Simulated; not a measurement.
Start of a relaxation of (Si,Sn) alloy cell SnSi3 (diamond start), prepared with a machine-learned potential:

```
CELL_PARAMETERS angstrom
     -5.74305     5.74090     5.73654
      5.74687    -5.75612     5.75558
      5.74901     5.76208    -5.75176
ATOMIC_POSITIONS crystal
  Sn 0.01118 0.25118 0.75696
  Si 0.97717 0.48212 0.47457
  Sn 0.97416 0.72091 0.22910
  Si 0.25280 0.01532 0.78789
  Si 0.99964 0.00254 0.99741
  Sn 0.25147 0.27943 0.49379
  Si 0.25207 0.50078 0.25117
  Si 0.52073 0.75533 0.75787
  Si 0.23734 0.73544 0.99567
  Sn 0.51874 0.98802 0.51377
  Si 0.49716 0.27151 0.24167
  Sn 0.74966 0.50164 0.74156
  Si 0.49873 0.50727 0.00747
  Si 0.75236 0.74876 0.49840
  Si 0.76311 0.99506 0.24033
  Si 0.74635 0.24141 0.00684
  Si 0.26666 0.51665 0.02211
  Sn 0.24629 0.73742 0.73755
  Sn 0.24424 0.00604 0.52401
  Si 0.50486 0.26129 0.00375
  Si 0.24581 0.25232 0.22304
  Si 0.50611 0.52146 0.77542
  Si 0.50640 0.72081 0.50368
  Si 0.75612 0.99902 0.99900
  Sn 0.50456 0.01022 0.23387
  Si 0.75969 0.25775 0.77999
  Si 0.74563 0.50190 0.47829
  Si 0.01318 0.76704 0.99926
  Si 0.73071 0.75045 0.25101
  Si 0.99258 0.98135 0.74988
  Si 0.97642 0.24685 0.48326
  Si 0.99809 0.47271 0.24141
```

Computed with PBE (plane waves to 420 eV, PAW). Scalar-relativistic, without spin–orbit coupling. Its k-point mesh 3×3×3, Fermi–Dirac width 0.01 eV.

Held fixed: nothing of the cell; free forces relaxed under 0.03 eV/Å.

Problem. What does it relax into, and how much energy is released?

Solution. The energy falls by 0.160 eV, and the end has space group P1.

```
CELL_PARAMETERS angstrom
     -5.74864     5.74450     5.73559
      5.75641    -5.76165     5.76049
      5.74768     5.76069    -5.75273
ATOMIC_POSITIONS crystal
  Sn 0.00505 0.25007 0.75395
  Si 0.97801 0.48227 0.47512
  Sn 0.97919 0.72640 0.23316
  Si 0.25161 0.01485 0.77954
  Si 0.00303 0.00283 0.99733
  Sn 0.25132 0.27608 0.49740
  Si 0.25161 0.49684 0.25006
  Si 0.52009 0.75530 0.75779
  Si 0.24045 0.73785 0.99942
  Sn 0.51683 0.99104 0.51584
  Si 0.49891 0.26918 0.24118
  Sn 0.74864 0.50185 0.74542
  Si 0.49876 0.50863 0.00951
  Si 0.75169 0.74593 0.49725
  Si 0.75826 0.99406 0.23715
  Si 0.74772 0.24300 0.00677
  Si 0.26224 0.51328 0.01881
  Sn 0.24732 0.74165 0.74333
  Sn 0.24541 0.00411 0.51847
  Si 0.50374 0.26196 0.00430
  Si 0.24975 0.25279 0.22731
  Si 0.50540 0.52333 0.77539
  Si 0.50581 0.72364 0.50338
  Si 0.75801 0.99974 0.99800
  Sn 0.50389 0.00815 0.23765
  Si 0.75770 0.25511 0.77774
  Si 0.74481 0.49921 0.47758
  Si 0.01189 0.76458 0.99865
  Si 0.73393 0.75000 0.25026
  Si 0.99519 0.98483 0.75052
  Si 0.97710 0.24623 0.47968
  Si 0.99664 0.47524 0.24204
```
